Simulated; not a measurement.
# Input and output of a self-consistent single point for YbAl2 (Fd-3m, 6 atoms in the cell) (unnamed code)

Method of the run: PBEsol, PAW files made with PBE (plane waves; the unnamed code).

Input:

Unnamed-code input:
```yaml
# YbAl2
crystal:
  lattice:
    - [0.00000000, 3.92553100, 3.92553100]
    - [3.92553100, 0.00000000, 3.92553100]
    - [3.92553100, 3.92553100, 0.00000000]
  atoms:
    - { symbol: Yb, position: [0.25000000, 0.25000000, 0.25000000] }
    - { symbol: Yb, position: [0.00000000, 0.00000000, 0.00000000] }
    - { symbol: Al, position: [0.62500000, 0.12500000, 0.62500000] }
    - { symbol: Al, position: [0.62500000, 0.62500000, 0.62500000] }
    - { symbol: Al, position: [0.12500000, 0.62500000, 0.62500000] }
    - { symbol: Al, position: [0.62500000, 0.62500000, 0.12500000] }
basis:
  ecutwfc: 420.0
kpoints:
  mp_grid: { grid: [10, 10, 10] }
hamiltonian:
  xc: pbesol
  pseudopotentials: { paw: { folder: ./paw }, kind: paw }
scf:
  occupations: { method: fermi_dirac, width: 0.05 }
output:
  forces: true
  eigenvalues: true
  stress: true
```

Output (repeated stretches shortened):

```
WARN dft: RAYON_NUM_THREADS=1 ignored (pool sized by the plan → 1); use --threads N
Pseudopotentials: kind: paw
Pseudopotential: Yb, paw, valence charge 24
Pseudopotential: Al, paw, valence charge 3
Crystal: 6 atoms, lattice volume = 120.983 Å³
Basis set: ecut = 420 eV, 2421 PW (Γ), exchange–correlation on 80×80×80 points (8 copies of the dense FFT grid, shifted against one another)
Bands: 36, of which v1, the nominal top of the filled ones, is band 30 counted from 1 (29 counted from 0)
Symmetry: 48 space group operations
Space group: Fd-3m (ITA 227), of the structure as read, at distance tolerance 4.9e-5 Å
k-points: 47 of 1000
PAW frozen core: Yb, regenerated for the run's functional, and the local potential with it
PAW frozen core: Al, regenerated for the run's functional, and the local potential with it
Initial density: superposition of atomic densities (chi_scale 0.1, normalization cell)
Initial wavefunctions: pseudopotential atomic-orbital guess
Eigensolver: davidson
Functional: x = pbesol(κ = 0.804, μ = 0.12345679012345678), c = pbesol(β = 0.046)
SCF iter   1: F=—  HF=-29454.946251 eV  |F-HF|=—  |Δ(HF+E_count)|=         —  Δρ=9.15e-2  dr2=9.49e0  ethr=3.10e-3  ⟨swp⟩=8.3  Hψ=8580  notcnv=0
all-band conjugate gradients solve this SCF's bands
preconditioner: auto → Kerker (q_TF=auto, 2.427 Å⁻¹)
SCF iter   2: F=—  HF=-29454.616510 eV  |F-HF|=—  |Δ(HF+E_count)|=   3.30e-1  Δρ=4.91e-2  dr2=2.99e0  ethr=3.10e-3  ⟨swp⟩=1.0  Hψ=2071  notcnv=0
SCF iter   3: F=—  HF=-29454.413692 eV  |F-HF|=—  |Δ(HF+E_count)|=   2.03e-1  Δρ=1.04e-2  dr2=1.61e-1  ethr=3.10e-3  ⟨swp⟩=1.1  Hψ=1698  notcnv=0
SCF iter   4: F=—  HF=-29454.402021 eV  |F-HF|=—  |Δ(HF+E_count)|=   1.17e-2  Δρ=2.06e-3  dr2=7.54e-3  ethr=2.69e-4  ⟨swp⟩=3.2  Hψ=2492  notcnv=0  defer=4
SCF iter   5: F=—  HF=-29454.401858 eV  |F-HF|=—  |Δ(HF+E_count)|=   1.63e-4  Δρ=8.33e-4  dr2=1.23e-3  ethr=1.26e-5  ⟨swp⟩=2.1  Hψ=2923  notcnv=0  defer=4
SCF iter   6: F=—  HF=-29454.401705 eV  |F-HF|=—  |Δ(HF+E_count)|=   1.53e-4  Δρ=9.58e-5  dr2=2.38e-5  ethr=2.04e-6  ⟨swp⟩=2.3  Hψ=2816  notcnv=0  defer=4
SCF iter   7: F=—  HF=-29454.401699 eV  |F-HF|=—  |Δ(HF+E_count)|=   6.20e-6  Δρ=4.26e-5  dr2=3.91e-6  ethr=3.96e-8  ⟨swp⟩=3.3  Hψ=4054  notcnv=0  defer=4
SCF iter   8: F=—  HF=-29454.401693 eV  |F-HF|=—  |Δ(HF+E_count)|=   5.65e-6  Δρ=8.63e-6  dr2=1.03e-7  ethr=6.51e-9  ⟨swp⟩=2.0  Hψ=3139  notcnv=0  defer=4
SCF iter   9: F=—  HF=-29454.401693 eV  |F-HF|=—  |Δ(HF+E_count)|=   4.49e-7  Δρ=3.07e-6  dr2=8.71e-9  ethr=1.67e-10  ⟨swp⟩=10.4  Hψ=11367  notcnv=0
SCF iter  10: F=-29454.401693 eV  HF=-29454.401693 eV  |F-HF|=8.32e-9  |Δ(HF+E_count)|=   1.78e-8  Δρ=1.70e-6  dr2=2.42e-9  ethr=1.45e-11  ⟨swp⟩=5.8  Hψ=7619  notcnv=0
SCF 1 converged in 10 iterations: F = -29454.401693 eV  dr2 = 2.42e-9
SCF converged after 10 iterations
Free energy (F): -29454.401693 eV
Harris-Foulkes:  -29454.401693 eV  (|F-HF|=8.32e-9)
Internal energy: -29454.351115 eV  (E = F + TS)
E sigma→0 (E₀):  -29454.376404 eV
Entropy (-TS):   -0.050578 eV (-8.430 meV/atom)
Fermi energy:    10.308806 eV
--- Per-component energies (eV) ---
  E_band       = 61.600598
  E_kinetic    = 787.517603
  E_local      = -14894.476715  (includes V_loc(G=0)·N_el)
  E_nonlocal   = 1936.514516
  E_hartree    = 6589.571250
  E_xc         = -472.809337
  E_vxc        = -495.676525  (∫ρ·V_xc dr)
  E_paw        = -16622.159976  (= ΣΔE_a)
  E_vpaw       = -451.413766  (= ΣTr[D̂ρ^β])
  E_aug_tail   = 0.000016  (compensation charges beyond the density's cutoff)
  E_ewald      = -6780.839465
  E_core_change = 2.330993  (= ΣΔE_core)
  E_smearing   = -0.050578  (= −TS)
  E_closure    = -0.000000  (closes the sum)
  Σ components = -29454.401693   (vs F -29454.401693, Δ=0.00e0)
--- Forces (eV/Å), atoms counted from 1 ---
  atom   1  Yb    -0.00000000     0.00000000    -0.00000000
   [... zero for the other atoms too ...]
  max |Σ_I F_I| component: 7.23e-20 eV/Å
--- Stress (GPa, compression-positive) ---
       -1.619390       0.000000      -0.000000
        0.000000      -1.619390      -0.000000
        0.000000      -0.000000      -1.619390
  P = ⅓ Tr σ = -1.6194 GPa (-16.194 kbar)
  The stress holds the Pulay correction. Without it, at fixed plane waves, as pw.x and ABINIT print it: P = -1.6607 GPa
--- Band table (eV; the first three rows and the last of 47) ---
  k-point 0: bands = ["-41.0226", "-40.9869", "-13.4193", "-13.4193", "-13.4193", "-13.2096", "-13.2096", "-13.2096", "1.0861", "6.6180", "7.7777", "7.7777", "7.7777", "8.1208", "8.1208", "8.1208", "8.7404", "8.7404", "9.7404", "9.8715", "9.8715", [...]
  k-point 1: bands = ["-41.0219", "-40.9875", "-13.4221", "-13.4221", "-13.4197", "-13.2102", "-13.2068", "-13.2068", "1.1636", "6.2164", "7.5334", "7.5334", "7.5368", "8.2677", "8.2677", "8.5836", "8.9408", "8.9408", "9.7990", "9.8722", "9.8722", [...]
  k-point 2: bands = ["-41.0201", "-40.9893", "-13.4290", "-13.4290", "-13.4209", "-13.2117", "-13.2000", "-13.2000", "1.3902", "5.4525", "7.2057", "7.2057", "7.2111", "8.4265", "8.4265", "9.3475", "9.3750", "9.3750", "9.8521", "9.8739", "9.8751", [...]
  k-point 46: bands = ["-41.0047", "-41.0047", "-13.4737", "-13.4737", "-13.3184", "-13.3184", "-13.1585", "-13.1585", "3.2536", "3.2536", "5.6672", "5.6672", "8.4397", "8.4397", "9.3343", "9.3343", "9.8354", "9.8354", "9.8454", "9.8454", "9.9092", [...]
```

The run converged in 10 iterations.

The starting cell comes from a database of computed structures (which also holds hypothetical and non-ambient phases and stackings), without a prior relaxation at this level. Its lattice was rescaled by a random factor within 2.5 % of one. Spin-orbit coupling is off. Spin polarisation is off. The unnamed code's pressure includes its estimate of the finite-basis (Pulay) stress.
